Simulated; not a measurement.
Unnamed-code run on CaWF6 (R3, 8 atoms in the cell): self-consistent single point.

Level of theory: LDA (PW92)+U, default PAW files made with PBE (plane waves; the unnamed code).

```xyz
8
Lattice="2.8373 1.6381 5.0126 -2.8373 1.6381 5.0126 0.0000 -3.2762 5.0126" Properties=species:S:1:pos:R:3 pbc="T T T"
Ca     0.0000     0.0000     7.5688
W      0.0000     0.0000     0.0000
F     -1.2752     1.3316     6.2026
F      1.2752    -1.3316     8.8351
F     -0.5156    -1.7701     6.2026
F      0.5156     1.7701     8.8351
F      1.7908     0.4385     6.2026
F     -1.7908    -0.4385     8.8351
```
Moments meant for the start (each program seeds them in its own way; μB, in the order of the atoms Ca W F F F F F F): 0.0 1.0 0.0 0.0 0.0 0.0 0.0 0.0.

Reference input (self-consistent single point, DFT, LDA (PW92)+U, plane waves, default PAW files made with PBE): basis.ecutwfc = 30.9 Ry; kpoints.mp_grid.grid = 4 4 4; hamiltonian.xc = lda; hamiltonian.pseudopotentials = {kind: paw} (the program's default PAW files); hamiltonian.hubbard.sites = [{species: W, l: d, u_eff: 6.2}] eV; hamiltonian.hubbard.projectors = ortho-atomic; magnetization.spin_polarized = true; scf.occupations.method = fermi_dirac; scf.occupations.width = 0.0015 Ry. This run's input differs from it in these lines:

Unnamed-code input:
```diff
@@ -29,3 +29,3 @@
 scf:
-  occupations: { method: fermi_dirac, width: 0.0015 Ry }
+  occupations: { method: fermi_dirac, width: 0.0735 Ry }
 output:
```

Log, with long lists cut:

```
SCF iter   1: F=—  HF=-16676.157523 eV  |F-HF|=—  |Δ(HF+E_count)|=         —  Δρ=7.60e-2 (↑7.60e-2 ↓7.17e-2)  dr2=6.24e1  dr2_m=1.79e-1  M=0.358 μB ∫|m|=0.738 μB  β_m=0.30  ethr=3.10e-3  ⟨swp⟩=9.8  Hψ=10321  notcnv=0
all-band conjugate gradients solve this SCF's bands
preconditioner: auto → Resta (q_TF=auto, 2.408 Å⁻¹)
spin=Collinear: Resta preconditioning applied to the charge; magnetization (m = ρ↑ − ρ↓) channel mixes plain (no charge-response kernel on spin).
   [... lines left out ...]
SCF iter  24: F=—  HF=-16668.088291 eV  |F-HF|=—  |Δ(HF+E_count)|=   3.86e-7  Δρ=1.12e-5 (↑9.94e-6 ↓1.12e-5)  dr2=2.11e-8  dr2_m=1.39e-7  M=1.864 μB ∫|m|=2.015 μB  β_m=0.90  ethr=9.94e-11  ⟨swp⟩=4.3  Hψ=4763  notcnv=0
SCF iter  25: F=-16668.088292 eV  HF=-16668.088292 eV  |F-HF|=5.06e-9  |Δ(HF+E_count)|=   7.31e-7  Δρ=1.99e-6 (↑1.99e-6 ↓1.31e-6)  dr2=1.02e-8  dr2_m=1.09e-9  M=1.865 μB ∫|m|=2.016 μB  ethr=3.19e-11  ⟨swp⟩=3.2  Hψ=4092  notcnv=0
SCF 1 converged in 25 iterations: F = -16668.088292 eV  dr2 = 1.02e-8
Crystal: 8 atoms, lattice volume = 139.783 Å³
Initial density: read from a saved state, or passed on in memory by an earlier SCF of this step, an earlier step, the calling program or the single point that …
Starting moments: Σ|m| = 1 μB on 1 of 8 sites; this step starts from the density that it was given
SCF iter   1: F=—  HF=-16667.731414 eV  |F-HF|=—  |Δ(HF+E_count)|=         —  Δρ=1.91e-2 (↑1.91e-2 ↓2.23e-3)  dr2=3.40e-1  dr2_m=1.26e-1  M=1.617 μB ∫|m|=1.701 μB  ethr=1.52e-6  ⟨swp⟩=1.0  Hψ=15975  notcnv=0
preconditioner: auto → Resta (q_TF=auto, 2.408 Å⁻¹)
   [... lines left out ...]
spin=Collinear: Resta preconditioning applied to the charge; magnetization (m = ρ↑ − ρ↓) channel mixes plain (no charge-response kernel on spin).
preconditioner: auto → none
Crystal: 8 atoms, lattice volume = 139.783 Å³
preconditioner: auto → Resta (q_TF=auto, 2.408 Å⁻¹)
spin=Collinear: Resta preconditioning applied to the charge; magnetization (m = ρ↑ − ρ↓) channel mixes plain (no charge-response kernel on spin).
Crystal: 8 atoms, lattice volume = 139.783 Å³
preconditioner: auto → Resta (q_TF=auto, 2.408 Å⁻¹)
spin=Collinear: Resta preconditioning applied to the charge; magnetization (m = ρ↑ − ρ↓) channel mixes plain (no charge-response kernel on spin).
Absolute magnetization: 2.0173 μB (∫|ρ↑−ρ↓|, with the PAW one-centre terms)
Free energy (F): -16668.088292 eV
   [... lines left out ...]
--- Stress (GPa, compression-positive) ---
       -2.912704      -0.000000       0.000000
        0.000000      -2.912704       0.000000
        0.000000       0.000000      -3.638949
  P = ⅓ Tr σ = -3.1548 GPa (-31.548 kbar)
  The stress holds the Pulay correction. Without it, at fixed plane waves, as pw.x and ABINIT print it: P = -3.8615 GPa
Occupation matrices written to occupation_matrices
```

The run converged, with 38 iterations in all over 2 SCF loops. 

The starting cell comes from a database of computed structures (which also holds hypothetical and non-ambient phases and stackings), without a prior relaxation at this level. Its lattice was rescaled by up to half a per cent. One atom was moved a little off its site on purpose. With one magnetic atom in the cell only a parallel order is possible. With U or open f shells several self-consistent states can exist. The smearing width of 0.0735 Ry (1 eV) is far too large for ground-state values: it spreads the W d electrons over levels that are empty in the ground state. The reference input, at 0.0015 Ry, gives a free energy of -16666.897 eV, a pressure of -4.35 GPa, a total moment of 2.00 μB and a gap of 3.03 eV. At either width the negative pressure shows that the cell is away from its equilibrium volume. The unnamed code's pressure includes its estimate of the finite-basis (Pulay) stress. Without the estimate this run gives -3.86 GPa.

These are the values that this program gave, and no reference: magnets with a U can end in a higher state.

Cost on one core of a shared machine: roughly 8 min.
